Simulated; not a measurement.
# HgF (I4/mmm, No. 139; cell taken from a computed entry)

Computed with r²SCAN+rVV10 (plane waves, PAW).

Run with plane-wave cutoff 500 eV, 16×16×16 k mesh, Fermi–Dirac smearing 0.05 eV, scalar-relativistic PAW data made under PBE.

Cell (relaxed at this level):

```yaml
crystal:
  lattice:
    - [-1.79647, 1.79647, 5.50716]
    - [1.79647, -1.79647, 5.50716]
    - [1.79647, 1.79647, -5.50716]
  atoms:
    - { symbol: Hg, position: [0.88516, 0.88516, 0.00000] }
    - { symbol: Hg, position: [0.11484, 0.11484, 0.00000] }
    - { symbol: F, position: [0.68945, 0.68945, 0.00000] }
    - { symbol: F, position: [0.31055, 0.31055, 0.00000] }
```

| Item | Value |
|---|---|
| band gap | 1.55 eV (on the SCF k mesh) |

Note: the relaxation could not lower the start's symmetry, so the cell can be a saddle point above a distorted one.

Spin–orbit coupling is not included.
